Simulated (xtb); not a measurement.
xtb 6.7.1, GFN1-xTB: W(NH)2(NMe2)2 (C[N](C)[W](=[NH])(=[NH])[N](C)C), 23 atoms. The geometry is a generated start, not checked to be a minimum at this level.

| Property | Value |
|---|---|
| method | GFN1-xTB |
| --acc | 1 (default) |
| --etemp (K) | 300 (default) |
| detailed input (--input) | none: ANC optimiser, Lindh (1995) Hessian, microcycle=20, maxdispl=1.0, hlow=0.01 (default) |
| basis functions | 70 |
| valence electrons | 56 |

```xyz
23

W     -0.5794    -0.3338    -0.7006
N     -2.2999    -0.6224    -0.3090
H     -3.3029    -0.8094    -0.3719
N     -0.1715    -0.6745    -2.4054
H     -0.2203    -0.9724    -3.3820
N     -0.1390     1.5854    -0.3335
C      0.0061     2.6724    -1.2862
C     -0.5466     2.1014     0.9647
H     -0.9373     3.2339    -1.3925
H      0.7810     3.3828    -0.9589
H      0.2882     2.2688    -2.2621
H      0.1851     2.8349     1.3394
H     -1.5251     2.6091     0.9103
H     -0.6125     1.2814     1.6914
N      0.5573    -1.4151     0.5312
C      0.0722    -2.1685     1.6759
C      1.8858    -1.8745     0.1579
H      0.0238    -3.2468     1.4505
H      0.7402    -2.0409     2.5422
H     -0.9283    -1.8226     1.9509
H      2.5877    -1.7599     0.9988
H      1.8771    -2.9413    -0.1220
H      2.2583    -1.2880    -0.6889
```

Charge 0 and multiplicity 1 are set for this test and not shown to be the ground state.

The structure is relaxed from this start with --opt LEVEL for the levels crude, sloppy, loose, lax, normal, tight, vtight, extreme, once each. Up to the end of the extreme run atoms move by at most 1.2 Å along an axis.

Question: Which level is enough to come within 20 meV of the tightest end point?

Answer: loose: 22 cycles against 52, ending 3.9 meV above.

| level | cycles | energy above the extreme run (meV) | gradient norm (eV/Å) |
|---|---|---|---|
| crude | 5 | 49 | 0.15 |
| sloppy | 9 | 38 | 0.16 |
| loose | 22 | 3.9 | 0.067 |
| lax | 25 | 2.8 | 0.051 |
| normal | 33 | 0.32 | 0.014 |
| tight | 39 | 0.046 | 0.012 |
| vtight | 44 | under 0.01 | 0.0032 |
| extreme | 52 | — | 0.0010 |
